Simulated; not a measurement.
For Hf2Si (model structure, started from the Ni2In type, P6₃/mmc, No. 194, 6 atoms in the cell), PBEsol (plane waves, PAW) gives:

```
Property                        Value
---------------------  --------------
lattice parameter a           4.693 Å
c axis length                 5.617 Å
enthalpy of formation  -0.538 eV/atom
```

Task: What does PBE-D3(BJ) (PAW) give for the same quantities?

Result: 
- lattice constant a: 4.696 Å (increases by 0.1 %)
- lattice parameter c: 5.627 Å (grows by 0.2 %)
- formation enthalpy: -0.535 eV/atom (moves by +0.003 eV/atom)

Changes are worked out from the printed values.

Unless a cell is named, each level is at its own relaxed cell (PBEsol 17.85, PBE-D3(BJ) 17.91 Å³/atom).

Levels without +SOC leave out spin–orbit coupling, which shifts energies and cells of such heavy elements.

The program's density-functional and Hartree–Fock values are scalar-relativistic unless marked +SOC, with PAW data made under PBE.

A model structure was made by putting elements into a prototype or built by hand; it is no filed structure, need not be a known phase, and can be a saddle point held by its symmetry.
